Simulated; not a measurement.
Base system: PbI$_{2}$ in the CdI2 type structure (space group P-3m1, No. 164; a = 4.439 Å, c = 6.741 Å; layered). Axes: x lies along a and z along c of the hexagonal cell.

All numbers come from PBEsol-D3(BJ), spin-orbit coupling left out.

Modification: uniaxial strain ε_zz = +4.71 %, all other strain components held at zero, atoms relaxed at fixed cell.

Q: Predict the stress tensor and what it implies for the stiffness.

A: Stress of the strained cell less that of the base (GPa, compression positive):
```
  -0.47    0.00    0.00
   0.00   -0.47    0.00
   0.00    0.00   -1.02
```

Then −Δσ_ii/ε with ε = 0.0471 gives secant stiffness values (nonlinear terms included at this strain): C33 ≈ 22 GPa, C13 ≈ 10 GPa and C23 ≈ 10 GPa.

As a check, the harmonic strain energy −½ V₀ Δσ:ε is 5.7 meV/atom; the computed energy rise is 6.4 meV/atom.

Whether these cells are dynamically stable was not tested.
